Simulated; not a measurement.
A periodic model of amorphous B$_{24}$O$_{36}$:

```xyz
60
Lattice="8.8977 0.0000 0.0000 0.0000 8.8977 0.0000 0.0000 0.0000 8.8977" Properties=species:S:1:pos:R:3 pbc="T T T"
B      0.0216     4.2774     6.0004
B      2.8762     0.2548     5.5284
B      2.6933     0.7445     0.5210
B      8.4912     2.0060     6.7217
B      0.0555     7.5964     2.6908
B      4.6221     2.9961     4.4587
B      4.9275     0.1174     8.4934
B      3.8953     1.8828     2.4834
B      3.4500     2.7147     6.5080
B      0.4540     5.3759     3.6208
B      1.7037     5.0104     1.4642
B      0.7321     0.0759     7.9087
B      1.2608     6.5935     8.4403
B      5.9475     7.3553     6.9496
B      6.2183     1.9048     3.1164
B      5.5644     5.3169     0.4297
B      6.7667     1.6466     8.3759
B      2.5874     8.0333     3.2701
B      7.3807     5.4452     7.6564
B      3.4252     4.0943     8.6413
B      4.6442     6.8546     5.0459
B      7.7394     0.7188     1.7411
B      2.6957     6.8362     6.4751
B      4.5474     6.5516     2.6037
O      8.1441     8.3313     1.8702
O      1.4649     0.7738     8.8518
O      6.8929     5.3085     0.0387
O      1.3514     4.7450     2.7835
O      3.3287     7.2036     2.4458
O      3.2080     8.8470     4.2160
O      0.4546     7.6394     8.0892
O      7.2811     2.3114     7.2998
O      3.6371     2.7558     3.5221
O      7.5780     1.2576     0.4943
O      0.3568     5.0927     4.9627
O      3.5183     6.2310     5.5507
O      0.1871     2.9146     5.8799
O      8.5002     4.7680     7.2381
O      3.0608     1.4527     6.1156
O      2.6978     4.2769     0.8987
O      4.2969     3.4400     5.7166
O      5.7499     7.9402     8.1685
O      2.3606     8.1584     6.3462
O      5.1820     5.9553     1.5671
O      8.5385     6.3910     3.1588
O      7.4889     1.4968     2.8644
O      3.6553     8.7877     0.0020
O      5.2682     7.8095     5.8380
O      5.9513     2.7436     4.1737
O      4.7075     4.5833     8.5319
O      1.2503     8.1502     3.1157
O      2.9617     3.1963     7.7020
O      2.2407     6.1260     7.5640
O      2.8765     1.5030     1.6567
O      6.7640     6.2806     6.7521
O      0.1188     0.7528     6.8897
O      5.1524     6.5036     3.8322
O      1.0622     6.0197     0.7701
O      5.1909     1.4204     2.3093
O      5.4092     1.3910     8.3792
```

Level of theory: PBE-D3(BJ), scalar-relativistic without spin-orbit coupling (plane waves to 420 eV, PAW).

Preparation: random packing, a CHGNet melt and quench, and a DFT relaxation. O atoms were pushed apart under 1.9 Å during the dynamics, to hinder bonds among them. The hot cell started wider than the set density and was brought back towards it in steps. It is the lowest in DFT energy of 2 quenches. It is a model cell: composition and starting density were chosen by hand, and all elements were melted together. The geometry includes D3(BJ) dispersion. Its density started from a set value of 2.14 and ended at 1.97 g/cm³. The quench (nominally 130 K/ps over its main leg) was far faster than any real one, so the model tends to hold more defects than a real film. A cell of this size samples the disorder only roughly. The volume was free in the relaxation, at fixed shape. Stress components on the final sampling reach 1.1 GPa.

Neighbours within B-B 1.97 Å, B-O 1.62 Å, O-O 1.58 Å count as bonded. Two cations that share two anions don't count as bonded, nor two that share one unless they lie closer than B-B 1.80 Å.

**Question.** Give the coordination numbers, mean bond lengths and angles.

**Answer.** 
```
Item                                                            Result
--------------------------------  ------------------------------------
Mean coordination of B by anions                      3.00 (24 with 3)
Mean coordination of O                                2.00 (36 with 2)
Mean B-O bond                     1.375 Å (spread 0.012 Å, 72 counted)
Bond angle at B                               mean 120.0°, spread 1.9°
Bond angle at O                              mean 132.7°, spread 12.3°
```

**Question.** List the pairs of like atoms that count as bonded by the rules above.

**Answer.** There are none by these rules.
